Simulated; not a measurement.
This concerns the surface energy of the Sr(111) slab, the mean of its two faces. Reaction: 16 Sr (fcc) → cell A.

A: a slab of Sr (fcc, Fm-3m) cut along (111), 16 atoms, hexagonal cell of 4.27 Å (15.8 Å²), symmetry P-3m1, 52.2 Å thick under 16 Å of vacuum, in-plane vectors held at the crystal's; planes from bottom to top: Sr × 16; all atoms within 0.5 Å of the crystal's sites, so no reconstruction; spin state with PBE: run without spin.

The program with PAW potentials; structures come from PBE relaxations, nuclei static, no net charge. The program runs with its default PAW set. Other levels take these structures. The lattices are those relaxed with PBE, so at other levels the solids can be strained, which can shift their surface energies either way. A dispersion term was computed beside PBE (D3(BJ)) and r2SCAN (D4) and is taken off here; LDA, PBEsol and RPBE were run without one.

Measured surface energy, not of this face alone: 0.41 J/m² (estimated from liquid surface tension; average face; as tabulated in arXiv:cond-mat/0110236). It is no value for one ideal face, so it sets the scale and ranks no level.

**Question.** What do the levels (PBE, LDA, PBEsol, RPBE, r2SCAN) give beside the measured value?

**Answer.** 
```json
[
 {"Level": "PBE", "computed (J/m²)": "0.35", "computed less measured": "-0.06"},
 {"Level": "LDA", "computed (J/m²)": "0.38", "computed less measured": "-0.03"},
 {"Level": "PBEsol", "computed (J/m²)": "0.38", "computed less measured": "-0.03"},
 {"Level": "RPBE", "computed (J/m²)": "0.32", "computed less measured": "-0.09"},
 {"Level": "r2SCAN", "computed (J/m²)": "0.39", "computed less measured": "-0.02"}
]
```

The levels span 0.07 J/m², from RPBE (0.32) to r2SCAN (0.39).
